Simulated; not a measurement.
Response to strain in CdTe

Base system: CdTe (space group P3_121, No. 152; a cell from a computed database, its experimental status unchecked).

```
CELL_PARAMETERS angstrom
      4.52382     0.00000     0.00000
     -2.26191     3.91774     0.00000
      0.00000     0.00000    10.26154
ATOMIC_POSITIONS crystal
  Cd 0.00000 0.49465 0.66667
  Cd 0.50535 0.50535 0.00000
  Cd 0.49465 0.00000 0.33333
  Te 0.00000 0.49729 0.16667
  Te 0.50271 0.50271 0.50000
  Te 0.49729 0.00000 0.83333
```

Cartesian axes are those of the cell as printed.

Strains are applied to the cell and any free atomic positions relax; under biaxial strain the out-of-plane vector relaxes too.

Level of theory: DFT with PBEsol, PAW potentials and a 420 eV plane-wave cutoff, without spin-orbit coupling.

Notes on the quantities. pressure: mean of the normal stresses, compression positive.

| change | band gap | pressure | volume per atom | space group |
|---|---|---|---|---|
| base | 0.10 eV | 0.00 GPa | 30.31 Å³ | P3_121 (No. 152) |
| biaxial strain −2.73 %, plane normal [001], relaxed out of plane | [?] | [?] | [?] | P3_121 (No. 152) |
| isotropic strain +4.96 % | zero | -4.8 GPa | 35.05 Å³ | P3_121 (No. 152) |
| tensor shear ε_yz = +2.40 % | 0.11 eV | 0.04 GPa | 30.29 Å³ | C2 (No. 5) |

**Question.** Some entries are withheld; estimate them.

**Answer.** 
- biaxial strain −2.73 %, plane normal [001], relaxed out of plane, band gap: 0.30 eV
- biaxial strain −2.73 %, plane normal [001], relaxed out of plane, pressure: 0.81 GPa
- biaxial strain −2.73 %, plane normal [001], relaxed out of plane, volume per atom: 29.31 Å³

A case with no gap was solved on a k-mesh chosen for an insulator, which is coarse for it. Spin-orbit coupling, missing from the scalar runs, can matter with Te. Whether these cells are dynamically stable was not tested. All final runs are without spin polarisation. This is not the structure that CdTe has at room temperature and ambient pressure. The zero or small gap of CdTe can change with the level of theory.
